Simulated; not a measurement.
Surface dipole of F on the unreconstructed (110) surface of bcc Ta against coverage, at the site 'hollow Ta-Ta-Ta', the lowest in the largest cell among the sites where it stayed whole and in place in three cells or more (slabs this thin don't tell apart sites within some 0.05 eV). Each cell holds one F; the change of the work function counts from the clean slab in the same cell, the adsorption energy from ½ F2(g) (no zero-point or thermal terms).

Level of theory: PBE (plane waves to 420 eV, PAW).

Slabs of 4 planes (6.8 Å), the lower half held, dipole-corrected, Fermi-Dirac smearing 0.1 eV, no spin-orbit coupling.

| area an adsorbate A (Å²) | k-mesh | Δφ (eV) | E_ads (eV) | height (Å) | moment of the cell (μB) |
|---|---|---|---|---|---|
| 31.2 | 5x5 | -0.27 | -4.52 | 1.41 | no spin |
| 15.6 | 5x10 | -0.31 | -4.54 | 1.39 | no spin |
| 7.8 | 10x10 | -0.13 | -4.52 | 1.43 | no spin |

**Question.** Work out the dipole that each adsorbate adds along the outward normal, from the Helmholtz relation, and say how it changes with coverage.

**Answer.** A sheet of dipoles p at n = 1/A per area shifts the vacuum level, Δφ = −e n p/ε₀, so p = −ε₀ A Δφ/e with ε₀ = 0.005526 e/(V·Å) and 1 e·Å = 4.803 D. A = 31.2 Å²: p = 0.047 e·Å = 0.22 D. A = 15.6 Å²: p = 0.027 e·Å = 0.13 D. A = 7.8 Å²: p = 0.006 e·Å = 0.03 D. The dipole points out of the surface at the lowest coverage (positive end outward, lowering the work function) and keeps 12 % of that size in the densest layer.

Topping's model of dipoles that weaken each other is not fitted: it wants three cells n × n with a clear dipole that keeps its sign and shrinks with coverage.

Binding. From the thinnest to the densest layer E_ads moves by 0.00 eV: the two ends are alike, and the rows between don't fall in order. The slabs are thin and the meshes differ from cell to cell, which leaves some hundredths of an eV open.
